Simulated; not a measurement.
A computed series for K2S: response to strain

Base system: K$_{2}$S in the anti-fluorite structure (space group Fm-3m, No. 225; a = 7.462 Å). Axes: x, y, z lie along the cube axes.

Strains are applied to the cell and any free atomic positions relax.

The values are results of an electronic-structure code, PBE, PAW, cutoff 420 eV, no SOC, not measurements.

Notes on the quantities. energy relative to the base: free energy F.

```csv
variant,band gap,energy relative to the base,gap character
base,2.32 eV,0 meV/atom,–
uniaxial strain ε_zz = −3.00 %,2.38 eV,+3.4 meV/atom,"indirect, X → Γ"
uniaxial strain ε_zz = −2.50 %,2.37 eV,+2.4 meV/atom,"indirect, X → Γ"
uniaxial strain ε_zz = −1.50 %,2.35 eV,(withheld),"indirect, X → Γ"
uniaxial strain ε_zz = −1.00 %,2.34 eV,+0.4 meV/atom,"indirect, X → Γ"
uniaxial strain ε_zz = −0.50 %,2.33 eV,+0.1 meV/atom,"indirect, X → Γ"
uniaxial strain ε_zz = +1.00 %,2.29 eV,+0.4 meV/atom,"indirect, M → Γ"
uniaxial strain ε_zz = +1.50 %,2.27 eV,+0.8 meV/atom,"indirect, M → Γ"
uniaxial strain ε_zz = +2.00 %,(withheld),+1.4 meV/atom,"indirect, M → Γ"
uniaxial strain ε_zz = +2.50 %,2.24 eV,+2.2 meV/atom,"indirect, M → Γ"
```

Problem. What belongs in the blanks?

Solution. 
- uniaxial strain ε_zz = −1.50 %, energy relative to the base: +0.9 meV/atom
- uniaxial strain ε_zz = +2.00 %, band gap: 2.26 eV

Stability against distortions was not tested. Labels are those of the standard path for the cell's own space group.
